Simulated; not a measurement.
We consider PbS (Cmcm, No. 63, 4 atoms in the cell; start mp-1018115; high-pressure phase), described by r²SCAN0 (plane waves, PAW).

Settings: plane-wave cutoff 520 eV, 6×6×6 k mesh, Fermi–Dirac smearing 0.01 eV, scalar-relativistic PAW data made under PBE.

Cell (relaxed with PBEsol):

Space group Cmcm (No. 63); a = 4.0977 Å, b = 11.5887 Å, c = 4.2362 Å, α = β = γ = 90.00°

```csv
atom,site,symmetry,x,y,z
Pb,4c,m2m,0.0000,0.1270,0.7500
S,4c,m2m,0.0000,0.6410,0.2500
```
(The calculation used a cell of 4 atoms; values per cell refer to that cell.)

Q: Predict the band gap, smallest direct gap on the k points sampled and direct gap at Γ.

A: 
- band gap = 2.38 eV
- smallest direct gap on the k points sampled = 2.46 eV
- direct gap at Γ = 7.09 eV

Note: cell and atoms aren't relaxed at this level (pressure 1.4 GPa).

Spin–orbit coupling is not included; with these elements it can move the gap by several tenths of an eV or more.

The computed numbers hold no vibrational or temperature effects.

It cost very roughly 9 core-minutes of CPU time.

A start named mp-… is a Materials Project structure, which need not be a measured phase.
